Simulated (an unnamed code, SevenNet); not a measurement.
For CdCO3 (R-3c, No. 167), the machine-learned potential SevenNet-l3i5 (trained on PBE and PBE+U data) gives:

| Property | Value |
|---|---|
| equilibrium lattice constant a | 5.011 Å |
| lattice parameter c | 16.629 Å |

What does r²SCAN+rVV10 (unnamed code, plane waves, PAW) give for the same quantities?


- lattice constant a: 4.936 Å (decreases by 1.5 %)
- lattice parameter c: 16.112 Å (falls by 3.1 %)

Changes are worked out from the printed values.

Unless a cell is named, each level is at its own relaxed cell (SevenNet-l3i5 12.06, r²SCAN+rVV10 11.33 Å³/atom).

The unnamed code's density-functional and Hartree–Fock values are scalar-relativistic unless marked +SOC, with PAW data made under PBE.
